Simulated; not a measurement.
Adsorption energy and surface dipole of Cl on the 1x1 (100) surface of monoclinic HfO2 (cut with top plane 2 O), one in a 1x1 cell, started at the site 'hollow O-O-O over O at depth 6.8 Å', worked from the runs' numbers; total energies count from the potentials' own zero.

Host crystal: monoclinic HfO2, with a band gap (PBE, scalar-relativistic without spin-orbit coupling).

Computed with PBE (plane waves to 420 eV, PAW).

Slab: 25 atoms, 9.3 Å thick at the start under the adsorbate (thin: gaps and levels are the slab's own); k 4x4x1, smearing 0.01 eV, dipole-corrected; 12 atoms held, the rest relaxed; no symmetry held; spin-polarised, ending with about 1.0 μB a cell; orders that need a larger cell were not tried, no spin-orbit, no U, no dispersion correction. At the end it is bonded to Hf. In PBE it is, or lies within 0.03 eV of, the lowest of the starts that converged.

| quantity | value |
|---|---|
| slab with the adsorbate | -135967.371 eV |
| clean slab, same cell and mesh | -134887.913 eV |
| reference, ½ Cl2(g) | -1079.444 eV |
| area of the cell | 27.90 Å² |
| change of the step from the bottom to the top vacuum level | 0.364 eV |

Task: What is the adsorption energy against this reference?

Result: E(slab + adsorbate) − E(slab) − E(reference) = -0.01 eV, which is too close to zero to tell whether the adsorbate is more stable in this state or in the reference, at a coverage of 3.58 a nm².

Task: What dipole does adsorption add to the slab along the outward normal (Helmholtz relation, ε₀ = 0.005526 e/(V·Å))?

Result: p = −ε₀·A·ΔV = -0.056 e·Å = -0.27 D; its negative end points to the vacuum, which raises the vacuum level.
